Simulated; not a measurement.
CdI2 with two functionals, biaxial strain −2.12 %, plane normal [001], relaxed out of plane

Take CdI₂ in the CdI2 type structure (space group P-3m1, No. 164; a = 4.242 Å, c = 6.825 Å; layered, stacked along the Cartesian z axis) as the base. Axes: x lies along a and z along c of the hexagonal cell.

(Cell as relaxed with PBE-D3(BJ).)

Levels (PAW, earlier PAW set): PBE-D3(BJ) (420 eV, scalar-relativistic without spin-orbit coupling); PBEsol-D3(BJ) (420 eV, scalar-relativistic without spin-orbit coupling).

Each level relaxes its own structure.

```json
[
 {"base": "volume per atom", "PBE-D3(BJ)": "35.46 Å³", "PBEsol-D3(BJ)": "32.62 Å³"},
 {"base": "lattice parameter a", "PBE-D3(BJ)": "4.242 Å", "PBEsol-D3(BJ)": "4.153 Å"},
 {"base": "band gap", "PBE-D3(BJ)": "2.30 eV", "PBEsol-D3(BJ)": "2.17 eV"}
]
```

It is then changed as follows: compressive biaxial strain of 2.12 % in the plane normal to [001], as in epitaxy on a mismatched substrate; the out-of-plane cell vector and the atoms relax.

```tsv
quantity	PBE-D3(BJ)	PBEsol-D3(BJ)
ratio −ε⊥/ε∥	0.77	(withheld)
pressure (mean of the normal stresses, compression positive)	0.78 GPa	(withheld)
band gap	2.17 eV	(withheld)
```

Predict the PBEsol-D3(BJ) column.


- ratio −ε⊥/ε∥, PBEsol-D3(BJ): 0.82
- pressure (mean of the normal stresses, compression positive), PBEsol-D3(BJ): 0.86 GPa
- band gap, PBEsol-D3(BJ): 2.02 eV

PBE-D3(BJ)'s ratio −ε⊥/ε∥ lies 0.05 below PBEsol-D3(BJ)'s; PBE-D3(BJ)'s pressure lies 0.08 GPa below PBEsol-D3(BJ)'s; PBE-D3(BJ)'s band gap lies 0.15 eV above PBEsol-D3(BJ)'s. Neither level is exact; PBEsol-D3(BJ) is the comparison here, not a measurement.

With I present, leaving out spin-orbit coupling can change the band edges. No phonon test of stability was made.
